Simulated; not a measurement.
Functionals compared on F on the 1x1 (10-10) surface of wurtzite ZnO (cut with top plane O + Zn), one in a 2x1 cell, started at the site 'hollow O-O-Zn-Zn-Zn', in the program (plane waves, PAW). The structure was relaxed with PBE; the other rows are single points on it, each with its references at the same level. Cutoff 420 eV (500 eV for r2SCAN). The points keep PBE's geometry, so the relaxation of a polaron and the settling of charge on one site are left out.

Model: 33-atom slab, 9.4 Å thick at the start under the adsorbate (thin: gaps and levels are the slab's own), 3x4x1 mesh, Fermi-Dirac 0.01 eV, dipole correction, 16 atoms held, the rest relaxed; start symmetry kept, larger cells not searched; spin-polarised, ending with about 0.6 μB a cell, a value that depends on the mesh; orders that need a larger cell were not tried, no spin-orbit, no U, no dispersion correction. The slab shows no gap on its mesh. At the end it is bonded to 2 Zn. In PBE it is, or lies within 0.03 eV of, the lowest of the starts that converged. These notes are the PBE run's. RPBE: The program's check for a lower electronic state was not made. r2SCAN: The program's check for a lower electronic state was not made. Adsorption energies are against ½ F2(g). A negative adsorption energy means that the adsorbate is more stable on the surface than in its reference.

```json
[
 {"functional": "PBE", "adsorption energy (eV)": "-1.54", "work function of the top face (eV)": "7.29", "rough cost of the single point": "–"},
 {"functional": "RPBE", "adsorption energy (eV)": "-1.48", "work function of the top face (eV)": "7.13", "rough cost of the single point": "roughly 6 core-minutes"},
 {"functional": "r2SCAN", "adsorption energy (eV)": "[?]", "work function of the top face (eV)": "[?]", "rough cost of the single point": "around 14 core-minutes (rough)"}
]
```

Problem. Some entries are withheld; supply them.

Solution. 
- r2SCAN, adsorption energy (eV): -1.64
- r2SCAN, work function of the top face (eV): 7.55

The program is a first-principles code.
